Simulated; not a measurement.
```
CELL_PARAMETERS angstrom
      1.61840     0.93438     6.12386
     -1.61840     0.93438     6.12386
      0.00000    -1.86877     6.12386
ATOMIC_POSITIONS crystal
  Se 0.33286 0.33286 0.33286
  Mo 0.75693 0.75693 0.75693
  Se 0.51414 0.51414 0.51414
```

No spin polarisation.

All numbers come from PBEsol-D3(BJ), PAW, 420 eV (no spin-orbit coupling). Γ-centred 12×12×12 mesh, Fermi–Dirac width 0.05 eV.

Question: Predict the band gap and gap character.

Answer: 
- Band gap: 0.54 eV
- Gap character (in this cell's own zone, which can be folded): indirect, T → Γ–S₀ (59 % along)

No phonon test of stability was made. The cell was made from MoSe2 in the 2H-MoS2 type structure (space group P6_3/mmc, No. 194; layered, stacked along the Cartesian z axis) by this change: the layers are restacked (one layer a cell, next layer shifted by a/√3 one way, start R3m; a/√3 is a third of the long diagonal of a hexagonal layer's cell, and shifts in brackets are in units of the in-plane vectors) and relaxed.
